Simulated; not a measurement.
The (10-10) surface of quartz-type GeO2 (a metastable polymorph) in its 1x1 cell (cut with top plane O, bottom plane O), outermost plane spacing 0.44 Å in the ideal cut (in the relaxation 2 Ge–Ge, 4 Ge–O bonds formed; 2 Ge–O bonds broke)

Method: HSE06, at the PBE geometry (plane waves to 420 eV, PAW).

Model: 24-atom slab, Ge8O16, 10.6 Å thick at the start, 3x3x1 mesh, Fermi-Dirac 0.025 eV, dipole correction, single point; on the structure that PBE left under its start's symmetry; no spin, no spin-orbit, no U.

```json
{
  "surface energy (mean of both faces)": "73 meV/Å²",
  "ionisation potential (bulk valence edge below the top vacuum level)": "9.57 eV",
  "electron affinity (the ionisation potential less the bulk band gap)": "4.50 eV",
  "cost": "about 30 core-minutes (a rough figure)"
}
```
